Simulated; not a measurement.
Structures of equal composition on the (000-1) surface of 4H silicon carbide (C plane on top): (√3x√3)R30° Au adatom at H3; (√3x√3)R30° Au adatom at T4. The slabs share one bottom face, and each structure is named by its start. These are constructed structures in small cells; real faces may alloy, dewet or reconstruct in larger ones, and not all known structures of the face are among them. Slabs of about 11 Å with all that they carry, Fermi-Dirac smearing of 0.025 eV. Bottom of the slabs: H caps. Relaxed from the named starts with such symmetry as they have, on meshes of like density; energies extrapolated to zero smearing; no spin-orbit coupling, no U. Spin-polarised runs, if any, are marked in brackets, and their order is one that fits the cell; the others ran without spin. Where a second, spin-polarised start was run, the lower counts.

Host crystal: 4H silicon carbide, with a band gap (PBE, scalar-relativistic without spin-orbit coupling).

Method: PBE (plane waves to 420 eV, PAW).

### Question
Put the candidates in order of energy per 1x1 cell, lowest first, for PBE.

### Answer
(√3x√3)R30° Au adatom at H3 (0.000 eV, no gap over 0.04 eV on the mesh), (√3x√3)R30° Au adatom at T4 (0.020 eV, no gap over 0.04 eV on the mesh)
